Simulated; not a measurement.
# How far PBE and PBEsol part for LiBr

The parent structure is LiBr in the rock salt structure (space group Fm-3m, No. 225; a = 5.511 Å).

(Cell as relaxed with PBE.)

Levels (PAW): PBE (420 eV, no SOC); PBEsol (420 eV, spin-orbit coupling left out).

Each level relaxes its own structure.

```csv
quantity,PBE,PBEsol
volume per atom,20.92 Å³,19.81 Å³
lattice parameter a,5.511 Å,5.411 Å
band gap,4.91 eV,4.98 eV
gap character,"indirect, K–Γ (81 % along) → Γ","indirect, K–Γ (81 % along) → Γ"
electron mass,0.35 mₑ,0.34 mₑ
```

PBE's volume per atom lies 1.116 Å³ above PBEsol's (5.6 %); PBE's lattice parameter a lies 0.100 Å above PBEsol's (1.8 %); PBE's band gap lies 0.07 eV below PBEsol's; the two agree on the gap character. Neither level is exact; PBEsol is the comparison here, not a measurement.

Masses are band curvatures over ±0.01 Å⁻¹ around the edge. Stability against distortions was not tested.
